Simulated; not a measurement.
The reference is CdS in the zinc blende structure (space group F-43m, No. 216; a = 5.927 Å). Axes: x, y, z lie along the cube axes.

Computed with PBE, no spin-orbit coupling.

For the base:

The pressure is 0.00 GPa, the valence-band top at Γ comes out as 0.00, 0.00, 0.00 eV and the gap character is direct at Γ.

It is then changed as follows: uniaxial strain ε_zz = −1.50 %, all other strain components held at zero, atoms relaxed at fixed cell.

**Question.** What happens to the pressure?

**Answer.** The pressure (mean of the normal stresses, compression positive) goes from zero to 0.83 GPa.

**Question.** Estimate the effect on the valence-band top at Γ.

**Answer.** The valence-band top at Γ (three highest levels, from the VBM) goes from 0.00, 0.00, 0.00 eV to 0.00, -0.04, -0.04 eV.

**Question.** What happens to the hole mass?

**Answer.** The hole mass amounts to 0.13 mₑ along z, 0.80 mₑ across (at Γ).

**Question.** Estimate the effect on the gap character.

**Answer.** The gap character is still direct at Γ.

Effective masses come from finite differences of ±0.01 Å⁻¹. Whether these cells are dynamically stable was not tested. Labels are those of the standard path for the cell's own space group.
